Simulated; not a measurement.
Take BN in the zinc blende structure (space group F-43m, No. 216; a = 3.6247 Å) as the base. Axes: x, y, z lie along the cube axes.

Calculations: PBE, no SOC.

Before the change:

The valley order comes out as X along ⟨100⟩ 4.46 eV.

Modification: compressive biaxial strain of 2.00 % in the plane normal to [001], as in epitaxy on a mismatched substrate; the out-of-plane cell vector and the atoms relax.

Q: Estimate the effect on the valley order.

A: The valley order (the lowest conduction-band minima on the path, energy above the VBM, named in the base's zone) becomes X along [010] 4.23 eV; X along [001] 4.74 eV (base: X along ⟨100⟩ 4.46 eV).

Q: How does this affect the energy relative to the base?

A: The energy rises by 14 meV/atom.

The levels and masses belong to the bands next to the band gap. Stability against distortions was not tested.
